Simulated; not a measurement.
A15 V₃Si (cubic form, which distorts at low temperature) was calculated with r²SCAN+rVV10 (plane waves, PAW).

Run with plane-wave cutoff 560 eV, 12×12×12 k mesh, Fermi–Dirac smearing 0.05 eV, no spin polarisation, scalar-relativistic PAW data made under PBE.

Pressure at four volumes; x = ln(V/12.716 Å³). One pressure is withheld.

| V (Å³/atom) | x | P (GPa) |
|---|---|---|
| 11.953 | -0.0619 | ? |
| 12.207 | -0.0409 | 9.22 |
| 12.716 | 0.0000 | 0.01 |
| 13.479 | 0.0583 | -10.80 |

Q: Pass a parabola P(x) through the three rows shown, estimate the bulk modulus and its pressure derivative near zero pressure, and predict the withheld pressure.

A: Slopes between the rows: (0.01 − (9.22))/(0.0000 − (-0.0409)) = -225.18 and (-10.80 − (0.01))/(0.0583 − (0.0000)) = -185.42 GPa. Their difference over the span 0.0992 is c = 39.76/0.0992 = 400.8 GPa, so P(x) = 9.22 + (-225.18)(x − (-0.0409)) + 400.8 (x − (-0.0409))(x − (0.0000)). At the middle row B = −dP/dx = −[-225.18 + 400.8 × 0.0409] = 208.8 GPa, and B′ = dB/dP = 2c/B = 3.8. At x = -0.0619 the parabola gives 14.47 GPa; the run gives 14.54 GPa. The Birch–Murnaghan fit to the energies at all volumes has B0 = 208 GPa and B′ = 3.9.

Measured, for comparison: bulk modulus 171 GPa (300 K, no zero-point or thermal correction, our sources range from 171 to 176; as tabulated in Lu and Klein (1997), arXiv:cond-mat/9704251). Computed (rounded) less measured: bulk modulus +22 % (+18 % to +22 % over the range).

Note: symmetry holds this phase in the static calculation, where it need not be a minimum.

The program is a first-principles code.
